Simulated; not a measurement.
A 63-atom cell of B vacancy in zinc-blende BAs, charge 0, off equilibrium (a step of a relaxation). All values below come from PBE, PAW (plane waves to 420 eV). 2×2×2 shifted k-points, spin-polarised from a moment of 1 μB. The relaxation began from the geometry relaxed at the charge before, with small random moves.

```
63
Lattice="9.619 0.000 0.000 0.000 0.000 -9.619 0.000 9.619 0.000" Properties=species:S:1:pos:R:3 pbc="T T T"
B      0.001     2.428    -2.409
B      2.397     2.385    -0.004
B      2.379    -0.011    -2.397
As     1.207     3.601    -1.192
As     1.208     1.190    -3.602
As     3.605     1.195    -1.196
As     3.605     3.597    -3.591
B      0.004     4.796     0.012
B     -0.004     7.193    -2.420
B      2.393     7.229     0.006
B      2.405     4.813    -2.399
As     1.150     8.398    -1.216
As     1.204     5.999    -3.605
As     3.604     6.013    -1.196
As     3.607     8.402    -3.592
B      0.006    -0.008    -4.821
B      0.016     2.414    -7.209
B      2.399     2.394    -4.793
B      2.409    -0.016    -7.209
As     1.202     3.600    -5.998
As     1.171     1.187    -8.397
As     3.599     1.198    -6.000
As     3.599     3.604    -8.399
B     -0.003     4.800    -4.801
B     -0.022     7.192    -7.205
B      2.402     7.210    -4.799
B      2.388     4.809    -7.212
As     1.206     8.408    -6.003
As     1.198     6.008    -8.409
As     3.600     6.000    -6.002
As     3.603     8.407    -8.413
B      4.806     0.008     0.008
B      4.817     2.407    -2.392
B      7.229     2.397     0.021
B      7.242    -0.007    -2.396
As     6.025     3.600    -1.190
As     6.009     1.202    -3.594
As     8.455     1.199    -1.209
As     8.418     3.600    -3.600
B      4.808     4.804     0.009
B      4.817     7.213    -2.387
B      7.216     7.226    -0.009
B      7.221     4.806    -2.390
As     6.022     8.425    -1.190
As     6.010     6.000    -3.596
As     8.411     5.997    -1.183
As     8.422     8.410    -3.611
B      4.810    -0.005    -4.799
B      4.797     2.401    -7.196
B      7.220     2.390    -4.797
B      7.214     0.014    -7.209
As     6.003     3.595    -5.993
As     6.012     1.193    -8.401
As     8.431     1.211    -6.004
As     8.404     3.604    -8.408
B      4.802     4.801    -4.794
B      4.803     7.199    -7.201
B      7.212     7.202    -4.806
B      7.200     4.806    -7.196
As     6.008     8.396    -6.002
As     6.010     6.010    -8.400
As     8.412     5.997    -5.999
As     8.441     8.408    -8.390
```

Which atoms (counted from 1) feel the largest forces, and how much energy is released by the end of this relaxation?


```csv
atom,Fx,Fy,Fz,size (eV/Å)
B42,0.19,-0.03,0.35,0.40
B1,0.07,-0.37,0.07,0.38
B51,0.22,-0.29,0.07,0.37
```
Relaxation lowers the energy by 0.071 eV.
